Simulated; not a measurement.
Consider this model of liquid or glassy (it is in mid-quench) In22WO36. The frame is taken from the quench, at a set temperature of 1667 K (mean kinetic temperature of the ramp that ends there 1793 K), run with the CHGNet potential and a short-range wall. O atoms were pushed apart under 1.9 Å during the dynamics, to hinder bonds among them. The volume is set by the preparation, not predicted. It is a model cell: composition and starting density were chosen by hand, and all elements were melted together. Levels lie close to the Fermi energy in this frame, and no moments were tried. The stretch lasted under a few ps.

```yaml
crystal:
  lattice:
    - [9.39958, 0.00000, 0.00000]
    - [0.00000, 9.39958, 0.00000]
    - [0.00000, 0.00000, 9.39958]
  atoms:
    - { symbol: In, position: [0.47023, 0.08206, 0.32036] }
    - { symbol: In, position: [0.27856, 0.76198, 0.93863] }
    - { symbol: In, position: [0.97379, 0.29549, 0.92922] }
    - { symbol: In, position: [0.14437, 0.20921, 0.31855] }
    - { symbol: In, position: [0.03062, 0.98178, 0.99707] }
    - { symbol: In, position: [0.51036, 0.67352, 0.20054] }
    - { symbol: In, position: [0.94228, 0.85708, 0.70464] }
    - { symbol: In, position: [0.51482, 0.50059, 0.80647] }
    - { symbol: In, position: [0.75021, 0.75837, 0.39473] }
    - { symbol: In, position: [0.76973, 0.46548, 0.59377] }
    - { symbol: In, position: [0.36344, 0.73216, 0.59750] }
    - { symbol: In, position: [0.98288, 0.53213, 0.27569] }
    - { symbol: In, position: [0.68689, 0.36225, 0.14198] }
    - { symbol: In, position: [0.60201, 0.01710, 0.64752] }
    - { symbol: In, position: [0.84195, 0.14052, 0.41980] }
    - { symbol: In, position: [0.85386, 0.67583, 0.97749] }
    - { symbol: In, position: [0.21122, 0.07833, 0.61148] }
    - { symbol: In, position: [0.43109, 0.42288, 0.42103] }
    - { symbol: In, position: [0.29126, 0.43403, 0.05176] }
    - { symbol: In, position: [0.68574, 0.00039, 0.04277] }
    - { symbol: In, position: [0.09630, 0.53883, 0.67575] }
    - { symbol: In, position: [0.17994, 0.81539, 0.28665] }
    - { symbol: W, position: [0.36333, 0.13703, 0.91550] }
    - { symbol: O, position: [0.27163, 0.52869, 0.56560] }
    - { symbol: O, position: [0.98823, 0.37403, 0.74350] }
    - { symbol: O, position: [0.69662, 0.79439, 0.09247] }
    - { symbol: O, position: [0.49704, 0.00376, 0.86769] }
    - { symbol: O, position: [0.66749, 0.22907, 0.62354] }
    - { symbol: O, position: [0.83387, 0.38578, 0.37668] }
    - { symbol: O, position: [0.27139, 0.67391, 0.11861] }
    - { symbol: O, position: [0.45261, 0.72786, 0.82856] }
    - { symbol: O, position: [0.52012, 0.30693, 0.96164] }
    - { symbol: O, position: [0.18987, 0.42923, 0.24118] }
    - { symbol: O, position: [0.25244, 0.99904, 0.32866] }
    - { symbol: O, position: [0.79756, 0.93294, 0.53743] }
    - { symbol: O, position: [0.03450, 0.77297, 0.92029] }
    - { symbol: O, position: [0.97380, 0.74984, 0.25538] }
    - { symbol: O, position: [0.46718, 0.40618, 0.21228] }
    - { symbol: O, position: [0.72764, 0.55587, 0.84294] }
    - { symbol: O, position: [0.66567, 0.56211, 0.29485] }
    - { symbol: O, position: [0.56575, 0.87388, 0.30394] }
    - { symbol: O, position: [0.85628, 0.66572, 0.57931] }
    - { symbol: O, position: [0.13500, 0.83495, 0.60039] }
    - { symbol: O, position: [0.77058, 0.17934, 0.97314] }
    - { symbol: O, position: [0.34524, 0.21772, 0.44308] }
    - { symbol: O, position: [0.67092, 0.14717, 0.26533] }
    - { symbol: O, position: [0.98539, 0.05976, 0.78899] }
    - { symbol: O, position: [0.27120, 0.21799, 0.77730] }
    - { symbol: O, position: [0.40224, 0.98515, 0.55709] }
    - { symbol: O, position: [0.95311, 0.12304, 0.21281] }
    - { symbol: O, position: [0.54174, 0.49995, 0.58267] }
    - { symbol: O, position: [0.17087, 0.24515, 0.02425] }
    - { symbol: O, position: [0.36840, 0.13739, 0.11300] }
    - { symbol: O, position: [0.20179, 0.52741, 0.89150] }
    - { symbol: O, position: [0.35686, 0.69456, 0.37143] }
    - { symbol: O, position: [0.01200, 0.19676, 0.49088] }
    - { symbol: O, position: [0.22633, 0.96727, 0.92123] }
    - { symbol: O, position: [0.92190, 0.47336, 0.05936] }
    - { symbol: O, position: [0.71927, 0.83286, 0.76045] }
```

All values below come from PBE, scalar-relativistic without spin-orbit coupling (plane waves to 420 eV, PAW). Sampling: the zone centre alone; Fermi-Dirac width 0.1 eV; no spin polarisation. One k-point is coarse where levels lie close to the Fermi energy, as here: forces can move by some tenths of an eV/Å on a denser mesh.

What static pressure (without the ions' kinetic part) does the frame have on this sampling and cutoff?

47.5 kbar

Give the DFT forces beside those of the CHGNet potential, and the mean absolute difference of the components.


```csv
atom,Fx,Fy,Fz,Fx CHGNet,Fy CHGNet,Fz CHGNet
In1,-1.01,-1.26,0.18,-0.93,-1.31,0.12
In2,-1.44,-0.50,-2.84,-1.49,-0.65,-2.47
In3,-0.49,-1.65,1.71,-0.34,-1.70,1.87
In4,0.66,0.41,-2.57,0.46,0.26,-2.48
In5,-1.93,2.62,1.76,-1.91,2.64,1.71
In6,-1.78,1.26,-0.35,-1.71,1.24,-0.17
In7,-1.32,0.15,-0.88,-1.34,0.24,-0.49
In8,0.29,-0.14,0.63,0.58,-0.22,0.59
In9,0.63,0.85,-0.15,0.20,0.64,0.03
In10,-0.07,-2.16,0.57,-0.24,-1.95,0.78
In11,0.03,1.35,-0.65,0.02,1.23,-0.54
In12,0.48,-2.29,-0.23,0.46,-2.28,-0.15
In13,0.17,-1.22,0.38,0.11,-1.20,0.28
In14,1.35,-0.20,1.17,1.31,-0.08,1.00
In15,-5.85,-1.32,-1.79,-6.03,-1.31,-1.60
In16,-1.94,-1.13,0.29,-1.94,-0.97,-0.07
In17,-1.99,-0.31,-0.87,-2.16,-0.36,-0.72
In18,-2.08,0.18,0.39,-1.64,0.28,0.27
In19,1.05,-1.21,1.96,1.04,-0.97,1.67
In20,-0.40,0.43,0.38,-0.29,0.58,0.42
In21,-0.14,0.14,1.11,-0.16,0.10,1.08
In22,0.14,-2.30,0.44,0.59,-2.14,0.33
W23,1.54,-0.83,6.49,0.89,-0.56,6.36
O24,0.29,-0.25,-0.12,0.22,-0.21,-0.03
O25,-1.71,0.99,-3.22,-1.69,1.22,-3.31
O26,0.61,-1.05,-0.68,0.54,-1.04,-0.67
O27,0.42,0.96,0.05,1.64,0.17,-0.31
O28,0.52,-0.09,-0.88,0.64,-0.38,-0.85
O29,0.76,0.26,0.28,0.44,0.62,0.03
O30,1.21,-0.36,3.07,0.93,-0.51,3.39
O31,0.72,-1.47,-2.39,0.79,-1.50,-2.65
O32,-2.11,0.67,-2.26,-2.05,0.71,-1.98
O33,-2.26,-0.38,2.84,-2.14,-0.11,2.80
O34,-0.42,1.90,-0.14,-0.58,1.69,-0.08
O35,-0.37,1.44,-1.87,-0.29,1.38,-2.11
O36,-0.08,0.01,-0.61,-0.01,-0.11,-0.63
O37,-0.95,-0.08,0.29,-1.03,0.01,0.36
O38,0.43,0.55,-1.62,0.73,0.66,-1.49
O39,-0.39,-1.10,-0.59,-0.34,-1.15,-0.64
O40,1.26,0.93,0.33,1.40,0.67,0.34
O41,0.27,-0.11,0.53,0.48,0.03,0.36
O42,1.40,-0.87,-0.68,1.30,-0.94,-0.86
O43,1.39,-0.13,-0.10,1.40,0.22,-0.09
O44,0.81,1.53,0.24,0.73,1.35,0.33
O45,-0.55,1.52,0.34,-0.77,1.42,0.53
O46,-0.06,0.53,-0.80,-0.09,0.57,-0.84
O47,0.36,0.23,0.37,0.58,-0.04,0.18
O48,-0.59,1.57,-2.87,-1.08,1.85,-4.10
O49,1.51,-2.01,0.95,1.33,-1.93,1.09
O50,1.21,-1.11,-1.25,1.28,-0.98,-0.96
O51,1.49,1.12,1.54,1.49,1.05,1.30
O52,-0.76,-0.95,-0.94,-0.61,-1.02,-0.52
O53,1.43,-0.89,-0.23,1.07,-0.81,0.17
O54,-0.12,1.75,-2.88,-0.02,1.56,-2.82
O55,0.30,-0.02,1.04,0.04,-0.15,0.77
O56,6.70,0.86,3.58,6.84,0.71,3.62
O57,2.63,1.96,-0.56,2.41,2.02,-0.55
O58,-1.34,0.26,1.21,-1.12,0.31,1.34
O59,0.08,0.98,0.93,0.08,1.12,1.09
```
(forces in eV/Å)
Mean absolute difference 0.160 eV/Å against an r.m.s. DFT component of 1.49 eV/Å.
